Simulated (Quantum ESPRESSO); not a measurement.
A self-consistent single point of a (100) slab of LiI (cut from a parent of space group no. 225; 4 atoms in the cell) with Quantum ESPRESSO.

Computed with PBE, PseudoDojo standard norm-conserving (PBE) pseudopotentials (plane waves; Quantum ESPRESSO).

```
LiI
1.0
    4.27807     0.00000     0.00000
   -4.27807     4.27807     0.00000
    0.00000     0.00000    17.02501
I Li
2 2
Direct
  0.00000   0.00000   0.41116
  0.00000   0.50000   0.58884
  0.00000   0.00000   0.58884
  0.00000   0.50000   0.41116
```

Reference input (self-consistent single point, DFT, PBE, plane waves, PseudoDojo standard norm-conserving (PBE) pseudopotentials): ecutwfc = 75 Ry; occupations = smearing; smearing = fd; degauss = 0.0036749 Ry; mixing_mode = local-TF; potentials = {I: I.upf, Li: Li.upf}; K_POINTS = automatic 4 4 1 0 0 0; conv_thr = 1e-08 Ry; mixing_beta = 0.2. This run's input differs from it in these lines:

```diff
@@ -35,3 +35,3 @@
 K_POINTS automatic
-4 4 1  0 0 0
+5 5 1  0 0 0
```

Output (repeated stretches shortened):

```
     Self-consistent Calculation

     iteration #  1     ecut=    75.00 Ry     beta= 0.20

     Threshold (ethr) on eigenvalues was too large:
     Diagonalizing with lowered threshold

     total energy              =     -80.91344357 Ry
     estimated scf accuracy    <       0.05050771 Ry

     iteration #  2     ecut=    75.00 Ry     beta= 0.20

     negative rho (up, down):  1.130E-05 0.000E+00

     total energy              =     -80.89877819 Ry
     estimated scf accuracy    <       0.04143011 Ry

     iteration #  3     ecut=    75.00 Ry     beta= 0.20

     negative rho (up, down):  2.178E-06 0.000E+00

     total energy              =     -80.90456966 Ry
     estimated scf accuracy    <       0.00452388 Ry

   [... 10 blocks of this kind left out ...]

     iteration # 14     ecut=    75.00 Ry     beta= 0.20

     negative rho (up, down):  1.946E-06 0.000E+00

     total energy              =     -80.90437846 Ry
     estimated scf accuracy    <       0.00000001 Ry

     iteration # 15     ecut=    75.00 Ry     beta= 0.20
     End of self-consistent calculation

     the Fermi energy is    -0.7750 ev

!    total energy              =     -80.90437870 Ry
     estimated scf accuracy    <          9.3E-09 Ry
     smearing contrib. (-TS)   =       0.00000000 Ry
     internal energy E=F+TS    =     -80.90437870 Ry

     convergence has been achieved in  15 iterations

     Forces acting on atoms (cartesian axes, Ry/au):

     atom    1 type  1   force =     0.00000000    0.00000000   -0.00675364
     atom    2 type  1   force =     0.00000000    0.00000000    0.00675364
     atom    3 type  2   force =     0.00000000    0.00000000   -0.01146592
     atom    4 type  2   force =     0.00000000    0.00000000    0.01146592

     Total force =     0.018819     Total SCF correction =     0.000096

          total   stress  (Ry/bohr**3)                   (kbar)     P=       -4.90
  -0.00004342   0.00000000   0.00000000           -6.39        0.00        0.00
   0.00000000  -0.00004342   0.00000000            0.00       -6.39        0.00
   0.00000000   0.00000000  -0.00001302            0.00        0.00       -1.92

   JOB DONE.
```

The run converged in 15 iterations. Against the reference run the free energy goes down by 2.5 meV/atom, the largest force moves little (0.296 to 0.295 eV/Å) and the gap on the mesh goes from 4.024 to 3.996 eV.

The starting cell has typed, rounded lattice constants, without a prior relaxation at this level. The slab is cut from that crystal, and its faces are unrelaxed. Its lattice was rescaled by up to half a per cent. Spin-orbit coupling is off. Spin polarisation is off, which suits this closed-shell insulator. The slab is only two atomic layers thick, so its gap isn't that of bulk LiI.

Cost on one core of a shared machine: roughly 2 min.
